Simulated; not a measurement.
A periodic model of amorphous Hf$_{16}$Ti$_{2}$O$_{36}$: The frame is taken from the quench, at a set temperature of 300 K (mean kinetic temperature of the stretch 396 K), run with the CHGNet potential and a short-range wall. O atoms were pushed apart under 1.9 Å during the dynamics, to hinder bonds among them. The volume is set by the preparation, not predicted. It is a model cell: composition and starting density were chosen by hand, and all elements were melted together. The stretch lasted under a few ps.

```xyz
54
Lattice="8.8840 0.0000 0.0000 0.0000 8.8840 0.0000 0.0000 0.0000 8.8840" Properties=species:S:1:pos:R:3 pbc="T T T"
Hf     5.7038     5.0924     7.9055
Hf     2.8925     5.1946     6.1202
Hf     7.0701     7.8073     7.6145
Hf     8.7307     0.1558     1.3072
Hf     5.2817     2.8287     5.5675
Hf     8.3051     5.9325     5.0779
Hf     3.6564     0.8946     2.1592
Hf     2.0940     6.3880     2.8964
Hf     0.2048     5.2754     8.4524
Hf     2.5008     7.8069     8.6116
Hf     3.0876     3.9758     1.0582
Hf     2.3206     1.9208     7.5279
Hf     4.2564     8.5836     5.2732
Hf     6.5296     2.4097     0.3970
Hf     0.9491     0.0369     5.1512
Hf     5.7054     6.9589     2.3539
Ti     7.0487     1.5544     3.3644
Ti     1.4776     2.8624     4.3464
O      7.1336     8.4620     2.4755
O      6.2381     6.7145     0.3612
O      2.8734     3.3572     5.5193
O      3.5034     2.0602     0.3363
O      0.9071     1.9255     5.9518
O      0.9987     5.6707     6.5391
O      0.1260     7.2298     0.0759
O      0.8281     4.6287     4.0443
O      6.1646     3.0133     7.2297
O      5.2958     7.6481     6.7722
O      1.7713     3.7687     8.2677
O      3.0628     6.5533     4.7394
O      1.7755     8.2029     1.9478
O      4.4796     8.1579     3.3214
O      5.0644     4.0029     0.5092
O      4.0681     1.4388     6.5342
O      4.1752     8.4115     0.6817
O      6.7819     3.1103     4.1629
O      7.2109     0.6672     8.5738
O      2.4815     2.9091     2.6650
O      3.8718     5.7019     2.1840
O      3.3314     5.9539     8.0824
O      8.1313     2.0742     1.5534
O      0.1543     1.3442     3.6197
O      5.5934     1.6751     2.0704
O      8.1298     8.1511     5.9617
O      0.6282     7.2008     4.1400
O      7.5188     4.2385     0.2019
O      5.7999     0.9294     4.7638
O      2.7661     0.7649     4.0997
O      1.2908     0.7176     8.7637
O      7.4024     5.7727     6.9786
O      2.3350     8.5094     6.6668
O      1.3886     5.3405     1.2641
O      6.8546     5.9880     3.7066
O      4.9151     4.8557     5.9661
```

These are PBE, scalar-relativistic without spin-orbit coupling (plane waves to 420 eV, PAW) values and carry that method's errors. Sampling: the zone centre alone; Fermi-Dirac width 0.02 eV; no spin polarisation.

Task: What static pressure (without the ions' kinetic part) does the frame have on this sampling and cutoff?

Result: 2.09 GPa

Task: List the forces that the calculation returns.

Result: 
```csv
atom,Fx,Fy,Fz
Hf1,-0.21,0.93,0.10
Hf2,0.33,2.63,1.31
Hf3,-1.06,0.87,0.44
Hf4,0.28,0.13,0.24
Hf5,-0.55,-0.03,0.02
Hf6,-0.42,0.40,-1.12
Hf7,-0.14,-0.43,-0.62
Hf8,-0.45,-0.03,0.00
Hf9,0.23,-1.29,0.26
Hf10,0.74,-0.74,1.25
Hf11,-0.36,1.33,-0.76
Hf12,0.36,0.10,-0.18
Hf13,-0.42,-0.15,2.07
Hf14,0.00,1.30,-0.49
Hf15,-0.71,-0.15,-0.34
Hf16,1.23,-1.39,-0.87
Ti17,0.34,-0.08,0.33
Ti18,-0.51,0.31,-2.02
O19,0.86,0.26,-0.45
O20,-0.02,-0.70,-0.41
O21,0.30,-1.18,-0.83
O22,-0.04,-0.08,0.86
O23,-0.37,0.41,0.41
O24,-1.18,-0.04,0.66
O25,-0.38,0.86,-0.98
O26,0.42,-1.00,0.58
O27,0.87,0.10,0.87
O28,0.00,0.01,-0.64
O29,0.12,-0.66,-0.68
O30,0.42,0.53,0.16
O31,0.62,-0.32,-0.55
O32,0.16,0.16,-1.13
O33,-0.84,-0.25,0.73
O34,-0.03,-0.17,-0.12
O35,-1.79,-0.06,-0.11
O36,0.16,0.59,0.34
O37,0.56,-1.06,-0.06
O38,0.68,-0.57,0.26
O39,0.00,-0.27,0.16
O40,0.42,-0.11,-0.62
O41,-0.53,-0.12,0.46
O42,0.12,-0.75,0.87
O43,-1.27,0.27,0.49
O44,0.54,-0.36,-0.24
O45,-0.03,0.28,-0.99
O46,0.39,0.03,-0.64
O47,0.54,0.04,-0.42
O48,-0.89,0.39,0.91
O49,0.07,0.04,-0.40
O50,0.73,-0.02,-0.14
O51,0.30,-0.14,0.02
O52,0.55,0.16,1.13
O53,-0.39,0.40,0.07
O54,0.24,-0.38,0.80
```
(forces in eV/Å)
